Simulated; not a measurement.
Start of a relaxation of (GaAs)12/(InP)2 zinc blende (001) superlattice on Ge:

```xyz
28
Lattice="4.0777 0.0000 0.0000 0.0000 4.0777 0.0000 0.0000 0.0000 40.4922" Properties=species:S:1:pos:R:3 pbc="T T T"
Ga     0.0000     0.0000     0.0000
As     2.0388     0.0000     1.4334
Ga     2.0388     2.0388     2.8668
As     0.0000     2.0388     4.3003
Ga     0.0000     0.0000     5.7337
As     2.0388     0.0000     7.1671
Ga     2.0388     2.0388     8.6005
As     0.0000     2.0388    10.0339
Ga     0.0000     0.0000    11.4674
As     2.0388     0.0000    12.9008
Ga     2.0388     2.0388    14.3342
As     0.0000     2.0388    15.7676
Ga     0.0000     0.0000    17.2010
As     2.0388     0.0000    18.6345
Ga     2.0388     2.0388    20.0679
As     0.0000     2.0388    21.5013
Ga     0.0000     0.0000    22.9347
As     2.0388     0.0000    24.3681
Ga     2.0388     2.0388    25.8015
As     0.0000     2.0388    27.2350
Ga     0.0000     0.0000    28.6684
As     2.0388     0.0000    30.1018
Ga     2.0388     2.0388    31.5352
As     0.0000     2.0388    32.9686
In     0.0000     0.0000    34.4466
P      2.0388     0.0000    35.9691
In     2.0388     2.0388    37.4917
P      0.0000     2.0388    39.0142
```

Computed with PBE (plane waves to 420 eV, PAW). Spin–orbit coupling is left out. Its k-point mesh 8×8×1, Fermi–Dirac width 0.01 eV.

Held fixed: cell quantities a, b, angles; free forces relaxed under 0.02 eV/Å.

Q: What does it relax into, and how much energy is released?

A: The energy falls by 0.193 eV, and the end has space group Pmm2, which the start had and the run cannot lower.

```xyz
28
Lattice="4.0777 0.0000 0.0000 0.0000 4.0777 0.0000 0.0000 0.0000 40.5106" Properties=species:S:1:pos:R:3 pbc="T T T"
Ga     0.0000     0.0000     0.0126
As     2.0388     0.0000     1.4432
Ga     2.0388     2.0388     2.8718
As     0.0000     2.0388     4.3033
Ga     0.0000     0.0000     5.7345
As     2.0388     0.0000     7.1655
Ga     2.0388     2.0388     8.5969
As     0.0000     2.0388    10.0279
Ga     0.0000     0.0000    11.4592
As     2.0388     0.0000    12.8902
Ga     2.0388     2.0388    14.3215
As     0.0000     2.0388    15.7524
Ga     0.0000     0.0000    17.1836
As     2.0388     0.0000    18.6145
Ga     2.0388     2.0388    20.0458
As     0.0000     2.0388    21.4767
Ga     0.0000     0.0000    22.9081
As     2.0388     0.0000    24.3390
Ga     2.0388     2.0388    25.7705
As     0.0000     2.0388    27.2014
Ga     0.0000     0.0000    28.6333
As     2.0388     0.0000    30.0646
Ga     2.0388     2.0388    31.4991
As     0.0000     2.0388    32.9152
In     0.0000     0.0000    34.5771
P      2.0388     0.0000    36.1169
In     2.0388     2.0388    37.6577
P      0.0000     2.0388    39.2102
```
